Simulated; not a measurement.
V_Si in HfSiO4 (I4_1/amd) (start: the Si site; 96-site cell, 2×2×2 shifted sampling), O-rich (Δμ(Si) = -8.45 eV, bounded by monoclinic HfO2; only phases computed here count, gases as isolated molecules at 0 K). Calculation: PBE, PAW (plane waves to 420 eV). In charge state −4 (not spin-polarised) the formation energy is 10.71 eV with the Fermi level at the valence-band maximum; take the Fermi level 2.60 eV above it, where this charge is the stable one. The crystal has 1.51 × 10^22 Si sites per cm³. Reference phases: silicon. The potential alignment in the finite-size charge correction is doubtful here, so the formation energy is rough.

Q: Estimate the equilibrium concentration at 900 K in the dilute limit, leaving out vibrational entropy and degeneracy.

A: E_f = 10.71 + (−4)(2.6) = 0.31 eV; kT = 0.0776 eV; c = N exp(−E_f / kT) = 1.51 × 10^22 × exp(−4.0) ≈ 3 × 10^20 cm^-3. An error of 0.2 eV in E_f moves this by a factor of 13.
